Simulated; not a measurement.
Most stable of the computed structures of the (001) surface of zinc-blende GaAs against the chemical potentials. Δμ(H) counts from half an H2 molecule at 0 K; Δμ(Ga) runs from -0.70 eV (As-rich) to 0 (Ga-rich), a span set by the bulk's formation energy. Candidates: c(4x4): three As ad-dimers on a full As plane; (2x4) single As dimer on a full Ga plane; (2x2) full plane of buckled As dimers; β(2x4): three As dimers; (2x2) As dimers with one H each; α2(2x4): one As dimer on top, one in the trench; (2x4) single Ga dimer on a full Ga plane; α(2x4): two As dimers and two Ga-Ga bonds; β2(2x4): two As dimers on top, one in the trench; (2x4) mixed Ga-As dimer on a full Ga plane; (2x2) As dimers with two H each. Reservoirs: Ga: alpha gallium, As: rhombohedral As. These are constructed structures in small cells; real faces may alloy, dewet or reconstruct in larger ones, and not all known structures of the face are among them: the ζ(4x2) reconstruction, the accepted one for Ga-rich GaAs(001), is missing, so the Ga-rich column names only the best of the listed candidates. Slabs of about 13 Å, Fermi-Dirac smearing of 0.025 eV. Bottom of the slabs: anion dimers, one H a dimer. Relaxed from the named starts with such symmetry as they have, on meshes of like density; energies extrapolated to zero smearing; spin only where a row says so; no spin-orbit coupling, no U. Brackets mark spin-polarised runs, whose order is one that fits the cell.

These are PBE (plane waves to 420 eV, PAW) values and carry that method's errors.

| Δμ(H) (eV) | Δμ(Ga) = -0.70 eV | Δμ(Ga) = -0.53 eV | Δμ(Ga) = -0.35 eV | Δμ(Ga) = -0.18 eV | Δμ(Ga) = 0.00 eV |
|---|---|---|---|---|---|
| -2.0 | c(4x4): three As ad-dimers on a full As plane | [?] | β2(2x4): two As dimers on top, one in the trench | β2(2x4): two As dimers on top, one in the trench | (2x4) mixed Ga-As dimer on a full Ga plane |
| -1.5 | c(4x4): three As ad-dimers on a full As plane | c(4x4): three As ad-dimers on a full As plane | β2(2x4): two As dimers on top, one in the trench | β2(2x4): two As dimers on top, one in the trench | (2x4) mixed Ga-As dimer on a full Ga plane |
| -1.0 | c(4x4): three As ad-dimers on a full As plane | c(4x4): three As ad-dimers on a full As plane | β2(2x4): two As dimers on top, one in the trench | β2(2x4): two As dimers on top, one in the trench | [?] |
| -0.5 | c(4x4): three As ad-dimers on a full As plane | c(4x4): three As ad-dimers on a full As plane | β2(2x4): two As dimers on top, one in the trench | β2(2x4): two As dimers on top, one in the trench | (2x4) mixed Ga-As dimer on a full Ga plane |
| 0.0 | c(4x4): three As ad-dimers on a full As plane | (2x2) As dimers with one H each | [?] | (2x2) As dimers with one H each | (2x4) mixed Ga-As dimer on a full Ga plane |

Question: Complete the blanks.

Answer: 
- -2.0, Δμ(Ga) = -0.53 eV: c(4x4): three As ad-dimers on a full As plane
- -1.0, Δμ(Ga) = 0.00 eV: (2x4) mixed Ga-As dimer on a full Ga plane
- 0.0, Δμ(Ga) = -0.35 eV: (2x2) As dimers with one H each
